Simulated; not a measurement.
A structure of ZnGeP2 (chalcopyrite start, 32-atom cell) (held in this type by symmetry, stable or not) off equilibrium:

```yaml
crystal:
  lattice:
    - [11.00000, 0.00000, 0.00000]
    - [0.00000, 5.50000, 0.00000]
    - [0.00000, 0.00000, 10.83000]
  atoms:
    - { symbol: Zn, position: [0.00000, 0.00000, 0.00000] }
    - { symbol: Zn, position: [0.50000, 0.00000, 0.00000] }
    - { symbol: Zn, position: [0.25000, 0.50000, 0.50000] }
    - { symbol: Zn, position: [0.75000, 0.50000, 0.50000] }
    - { symbol: Zn, position: [0.00000, 0.50000, 0.25000] }
    - { symbol: Zn, position: [0.50000, 0.50000, 0.25000] }
    - { symbol: Zn, position: [0.25000, 0.00000, 0.75000] }
    - { symbol: Zn, position: [0.75000, 0.00000, 0.75000] }
    - { symbol: Ge, position: [0.00000, 0.00000, 0.50000] }
    - { symbol: Ge, position: [0.50000, 0.00000, 0.50000] }
    - { symbol: Ge, position: [0.25000, 0.50000, 0.00000] }
    - { symbol: Ge, position: [0.75000, 0.50000, 0.00000] }
    - { symbol: Ge, position: [0.25000, 0.00000, 0.25000] }
    - { symbol: Ge, position: [0.75000, 0.00000, 0.25000] }
    - { symbol: Ge, position: [0.50000, 0.50000, 0.75000] }
    - { symbol: Ge, position: [0.00000, 0.50000, 0.75000] }
    - { symbol: P, position: [0.13000, 0.25000, 0.62500] }
    - { symbol: P, position: [0.63000, 0.25000, 0.62500] }
    - { symbol: P, position: [0.38000, 0.75000, 0.12500] }
    - { symbol: P, position: [0.88000, 0.75000, 0.12500] }
    - { symbol: P, position: [0.37500, 0.24000, 0.87500] }
    - { symbol: P, position: [0.87500, 0.24000, 0.87500] }
    - { symbol: P, position: [0.62500, 0.74000, 0.37500] }
    - { symbol: P, position: [0.12500, 0.74000, 0.37500] }
    - { symbol: P, position: [0.12000, 0.25000, 0.12500] }
    - { symbol: P, position: [0.62000, 0.25000, 0.12500] }
    - { symbol: P, position: [0.37000, 0.75000, 0.62500] }
    - { symbol: P, position: [0.87000, 0.75000, 0.62500] }
    - { symbol: P, position: [0.87500, 0.26000, 0.37500] }
    - { symbol: P, position: [0.37500, 0.26000, 0.37500] }
    - { symbol: P, position: [0.12500, 0.76000, 0.87500] }
    - { symbol: P, position: [0.62500, 0.76000, 0.87500] }
```

Method: PBE (plane waves to 420 eV, PAW). Spin–orbit coupling is left out. Its k-point mesh 2×4×2, Fermi–Dirac width 0.01 eV.

**Question.** What forces act on the atoms (eV/Å, in the order given), and what is the pressure?

**Answer.** 
```csv
atom,Fx,Fy,Fz
Zn1,0.000,0.000,0.000
Zn2,0.000,0.000,0.000
Zn3,0.000,0.000,0.000
Zn4,0.000,0.000,0.000
Zn5,0.000,0.000,0.000
Zn6,0.000,0.000,0.000
Zn7,0.000,0.000,0.000
Zn8,0.000,0.000,0.000
Ge9,0.000,0.000,0.000
Ge10,0.000,0.000,0.000
Ge11,0.000,0.000,0.000
Ge12,0.000,0.000,0.000
Ge13,0.000,0.000,0.000
Ge14,0.000,0.000,0.000
Ge15,0.000,0.000,0.000
Ge16,0.000,0.000,0.000
P17,-0.798,0.000,0.000
P18,-0.798,0.000,0.000
P19,-0.798,0.000,0.000
P20,-0.798,0.000,0.000
P21,0.000,0.798,0.000
P22,0.000,0.798,0.000
P23,0.000,0.798,0.000
P24,0.000,0.798,0.000
P25,0.798,0.000,0.000
P26,0.798,0.000,0.000
P27,0.798,0.000,0.000
P28,0.798,0.000,0.000
P29,0.000,-0.798,0.000
P30,0.000,-0.798,0.000
P31,0.000,-0.798,0.000
P32,0.000,-0.798,0.000
```

Pressure: -0.12 GPa.
